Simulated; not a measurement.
Start from FeS₂ (space group Pnnm, No. 58; a = 4.367 Å, b = 5.333 Å, c = 3.344 Å; non-magnetic). Axes: x, y, z lie along a, b, c of the conventional cell.

The values are results of PBEsol, no SOC, not measurements.

One thing is altered: the cell is scaled by 1.0069 in all directions; the atoms relax in the strained cell.

Question: Predict the stress tensor and what it implies for the stiffness.

Answer: Stress of the strained cell less that of the base (GPa, compression positive):
```
  -3.21    0.00    0.00
   0.00   -3.60    0.00
   0.00    0.00   -3.43
```

Then B = −ΔP/(ΔV/V₀) with ΔV/V₀ = 0.0208 gives secant stiffness values (nonlinear terms included at this strain): B (at held cell shape, above the free-shape value) ≈ 164 GPa.

Stability against distortions was not tested. Starting moments died away, wholly or in part, for the base; another magnetic solution may exist. All final runs are without spin polarisation.
